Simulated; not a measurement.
Given:

```
CELL_PARAMETERS angstrom
      2.29728     1.32634     7.16670
     -2.29728     1.32634     7.16670
      0.00000    -2.65267     7.16670
ATOMIC_POSITIONS crystal
  Pb 0.00000 0.00000 0.00000
  I  0.75364 0.75364 0.75364
  I  0.24636 0.24636 0.24636
```

Computed with r2SCAN+D4 with spin-orbit coupling, rigid bands (plane waves, PAW). Cell: cell and atoms relaxed with r2SCAN+d4.

Problem. Predict the electron conductivity mass (n e² τ/σ) at 300 K, by direction if it differs.

Solution. 0.33 (x), 0.33 (y), 8.0 (z) mₑ.

Problem. Predict the hole conductivity mass (n e² τ/σ) at 300 K, by direction if it differs.

Solution. 1.17 (x), 1.17 (y), 0.91 (z) mₑ.

Problem. And the band gap?

Solution. 1.83 eV at this level; semilocal functionals usually fall short of the measured gap.

Rigid bands, one relaxation time for all states, no polarons. Geometry: cell and atoms relaxed with r2SCAN+D4.

Formula and space group known from diffraction (Crystallography Open Database), not checked to be the room-temperature form: PbI2 (R-3m).
